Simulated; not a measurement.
## A computed series for YN: response to strain and stress

Start from YN in the rock salt structure (space group Fm-3m, No. 225; a = 4.906 Å). Axes: x, y, z lie along the cube axes.

Strains are applied to the cell and any free atomic positions relax; under stress the whole cell relaxes.

Level of theory: PBE, no SOC, earlier PAW set.

Candidates:
(a) uniaxial stress, 0.5 GPa tension along x
(b) uniaxial stress, 8 GPa tension along x
(c) uniaxial strain ε_xx = +1.57 %

Notes on the quantities. energy relative to the base: free energy F.

**Question.** Order them by energy relative to the base, highest first.

**Answer.** (b) uniaxial stress, 8 GPa tension along x (+14 meV/atom), (c) uniaxial strain ε_xx = +1.57 % (+3.3 meV/atom), (a) uniaxial stress, 0.5 GPa tension along x (0.0 meV/atom)

Stability under load was not tested beyond the relaxation.
